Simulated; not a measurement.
```
CELL_PARAMETERS angstrom
      2.55614     0.00000     0.00000
     -1.27807     2.21368     0.00000
      0.00000     0.00000    21.08285
ATOMIC_POSITIONS crystal
  B  0.00000 0.00000 0.00017
  N  0.00000 0.00000 0.07522
  B  0.66667 0.33333 0.10013
  N  0.66667 0.33333 0.17460
  B  0.33333 0.66667 0.19959
  N  0.33333 0.66667 0.27469
  B  0.66667 0.33333 0.29982
  N  0.66667 0.33333 0.37486
  B  0.33333 0.66667 0.39999
  N  0.33333 0.66667 0.47504
  B  0.66667 0.33333 0.50017
  N  0.66667 0.33333 0.57521
  B  0.33333 0.66667 0.60034
  N  0.33333 0.66667 0.67540
  B  0.66667 0.33333 0.70031
  N  0.66667 0.33333 0.77478
  B  0.00000 0.00000 0.79977
  N  0.00000 0.00000 0.87487
  B  0.66667 0.33333 0.89999
  N  0.66667 0.33333 0.97504
```

Method: PBE (plane waves to 420 eV, PAW). Spin–orbit coupling is left out; PBE gaps are too small against experiment. Its k-point mesh 9×9×2, Fermi–Dirac width 0.01 eV.

Task: Which polytype is this, and how does it compare with the cubic form?

Result: BN 10H (hchhhhhchh), stacking ACBCBCBCAC, hexagonality 80 %, space group P3m1 (a stacking that need not occur in nature); +13.2 meV/atom against 3C, layer spacing over a = 0.8248 (ideal 0.8165).
